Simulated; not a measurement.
# ScAs: response to strain

The reference is ScAs in the rock salt structure (space group Fm-3m, No. 225; relaxed with 0.1 eV smearing).

```
ScAs
1.0
    0.00000     2.70516     2.70516
    2.70516     0.00000     2.70516
    2.70516     2.70516     0.00000
Sc As
1 1
Direct
  0.00000   0.00000   0.00000
  0.50000   0.50000   0.50000
```

Cartesian axes are those of the cell as printed.

Strains are applied to the cell and any free atomic positions relax; under biaxial strain the out-of-plane vector relaxes too.

The values are results of PBEsol, no spin-orbit coupling, not measurements.

Notes on the quantities. energy relative to the base: free energy F; pressure: mean of the normal stresses, compression positive.

```json
[
 {"change": "base", "volume per atom": "19.80 Å³", "energy relative to the base": "0 meV/atom", "space group": "Fm-3m (No. 225)", "pressure": "0.0 GPa"},
 {"change": "biaxial strain −3.13 %, plane normal [001], relaxed out of plane", "volume per atom": "18.76 Å³", "energy relative to the base": "+32 meV/atom", "space group": "I4/mmm (No. 139)", "pressure": "6.0 GPa"},
 {"change": "biaxial strain −1.00 %, plane normal [110], relaxed out of plane", "volume per atom": "19.54 Å³", "energy relative to the base": "+2.3 meV/atom", "space group": "Immm (No. 71)", "pressure": "1.3 GPa"},
 {"change": "uniaxial strain ε_xx = −3.94 %", "volume per atom": "19.02 Å³", "energy relative to the base": "+24 meV/atom", "space group": "I4/mmm (No. 139)", "pressure": "4.4 GPa"},
 {"change": "uniaxial strain ε_xx = −3.15 %", "volume per atom": "19.17 Å³", "energy relative to the base": "+15 meV/atom", "space group": "I4/mmm (No. 139)", "pressure": "3.4 GPa"},
 {"change": "uniaxial strain ε_xx = −0.57 %", "volume per atom": "19.68 Å³", "energy relative to the base": "+0.4 meV/atom", "space group": "I4/mmm (No. 139)", "pressure": "0.5 GPa"},
 {"change": "tensor shear ε_xz = +0.60 %", "volume per atom": "19.80 Å³", "energy relative to the base": "+0.4 meV/atom", "space group": "Immm (No. 71)", "pressure": "0.0 GPa"}
]
```

No phonon test of stability was made. All final runs are without spin polarisation.
